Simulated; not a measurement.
# (Ca,Sn)S: CaSn$_{3}$S$_{4}$

A 16-atom cell of (Ca,Sn)S started in the rock salt structure, site fractions Ca 0.250, Sn 0.750, short-range order -0.11 among the nearest mixed sites of the first mixed sublattice (0 is random, a negative value favours unlike neighbours), space group Cmmm at the end, an ordered arrangement that its symmetry holds.

Computed with PBE (plane waves to 420 eV, PAW). No spin–orbit coupling. Its k-point mesh 4×4×4, Fermi–Dirac width 0.01 eV.

| Property | Result |
|---|---|
| volume per atom | 24.81 Å³ |
| S–Sn bonds (within 1.22 times the sum of covalent radii) | 2.931 Å on average, from 2.917 to 2.959 (36) |
| Ca–S bonds (within 1.22 times the sum of covalent radii) | 2.875 Å on average, from 2.875 to 2.876 (12) |
| structure type after relaxation | still rock salt, slightly distorted: each Ca and Sn has six S neighbours |
| PBE gap over the mesh and listed points off it | 0.14 eV, at Γ. Only an upper bound: the valence edge is mostly Sn at Γ but mostly S at a sampled point nearby, and the conduction edge the reverse, so the bands cross or nearly cross in between and the gap may close there |

```yaml
crystal:
  lattice:
    - [0.01098, 5.83414, 5.83241]
    - [5.83414, 0.01098, 5.83241]
    - [5.84511, 5.84511, 0.00000]
  atoms:
    - { symbol: Sn, position: [0.00000, 0.00000, 0.00000] }
    - { symbol: Ca, position: [0.00000, 0.00000, 0.50000] }
    - { symbol: Sn, position: [0.00000, 0.50000, 0.00000] }
    - { symbol: Sn, position: [0.00000, 0.50000, 0.50000] }
    - { symbol: Sn, position: [0.50000, 0.00000, 0.00000] }
    - { symbol: Sn, position: [0.50000, 0.00000, 0.50000] }
    - { symbol: Sn, position: [0.50000, 0.50000, 0.00000] }
    - { symbol: Ca, position: [0.50000, 0.50000, 0.50000] }
    - { symbol: S, position: [0.24652, 0.24652, 0.25348] }
    - { symbol: S, position: [0.25348, 0.25348, 0.74652] }
    - { symbol: S, position: [0.25000, 0.75000, 0.25718] }
    - { symbol: S, position: [0.25000, 0.75000, 0.74282] }
    - { symbol: S, position: [0.75000, 0.25000, 0.25718] }
    - { symbol: S, position: [0.75000, 0.25000, 0.74282] }
    - { symbol: S, position: [0.74652, 0.74652, 0.25348] }
    - { symbol: S, position: [0.75348, 0.75348, 0.74652] }
```
